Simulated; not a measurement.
## A computed series for MoSe2: point defects

The reference is a 12-atom supercell of MoSe₂ in the 2H-MoS2 type structure (space group P6_3/mmc, No. 194; layered, stacked along the Cartesian z axis) at its relaxed geometry.

```yaml
crystal:
  lattice:
    - [4.91550, -2.83796, 0.00000]
    - [1.63850, 2.83796, 0.00000]
    - [0.00000, 0.00000, 12.73102]
  atoms:
    - { symbol: Mo, position: [0.83333, 0.50000, 0.25000] }
    - { symbol: Mo, position: [0.33333, 0.00000, 0.25000] }
    - { symbol: Mo, position: [0.16667, 0.50000, 0.75000] }
    - { symbol: Mo, position: [0.66667, 0.00000, 0.75000] }
    - { symbol: Se, position: [0.83333, 0.50000, 0.61852] }
    - { symbol: Se, position: [0.33333, 0.00000, 0.61852] }
    - { symbol: Se, position: [0.16667, 0.50000, 0.11852] }
    - { symbol: Se, position: [0.66667, 0.00000, 0.11852] }
    - { symbol: Se, position: [0.16667, 0.50000, 0.38148] }
    - { symbol: Se, position: [0.66667, 0.00000, 0.38148] }
    - { symbol: Se, position: [0.83333, 0.50000, 0.88148] }
    - { symbol: Se, position: [0.33333, 0.00000, 0.88148] }
```

One neutral defect a cell, atoms relaxed at fixed cell.

Calculations: PBE-D3(BJ) (PAW; 420 eV plane waves; scalar-relativistic without spin-orbit coupling), earlier PAW set.

| change | largest displacement of a host atom from its site in the perfect cell | pressure |
|---|---|---|
| perfect supercell | – | 0.0 GPa |
| Mo vacancy | ___ | 0.0 GPa |
| Ir on a Se site | 0.19 Å | ___ |
| Ge on a Se site | ___ | ___ |
| S on a Se site, symmetric start | 0.06 Å | -1.0 GPa |
| Se on a Mo site (antisite) | 0.27 Å | 2.9 GPa |

What belongs in the blanks?


- Mo vacancy, largest displacement of a host atom from its site in the perfect cell: 1.83 Å
- Ir on a Se site, pressure: -2.2 GPa
- Ge on a Se site, largest displacement of a host atom from its site in the perfect cell: 0.18 Å
- Ge on a Se site, pressure: -1.5 GPa

Other magnetic orders, which the real material may have, were not ruled out. In so small a cell the defect repeats every few ångströms: this is an ordered compound, not a dilute defect. A case with no gap was solved on a k-mesh chosen for an insulator, which is coarse for it. Defects with a symmetric start kept the site's symmetry and may sit on a saddle; the others started slightly shaken. Starting moments died away, wholly or in part, for Mo vacancy, Ge on a Se site, S on a Se site and Se on a Mo site (antisite); another magnetic solution may exist.
